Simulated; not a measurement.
Consider Nb in the bcc (W type) structure (space group Im-3m, No. 229; a = 3.273 Å; relaxed with 0.1 eV smearing). Axes: x, y, z lie along the cube axes.

Calculations: PBEsol, scalar-relativistic without spin-orbit coupling, earlier PAW set.

It is then changed as follows: tensor shear ε_xy = −3.44 % (engineering shear γ = -0.0688); the atoms relax in the strained cell.

Problem. Predict the stress tensor and what it implies for the stiffness.

Solution. Stress of the strained cell less that of the base (GPa, compression positive):
```
    0.1     1.3     0.0
    1.3     0.1     0.0
    0.0     0.0     0.7
```

Then −Δσ/γ with γ = 2ε = -0.0688 gives secant stiffness values (nonlinear terms included at this strain): C66 ≈ 19 GPa.

As a check, the harmonic strain energy −½ V₀ Δσ:ε is 4.9 meV/atom; the computed energy rise is 4.1 meV/atom.

No phonon test of stability was made. The final runs are not spin-polarised.
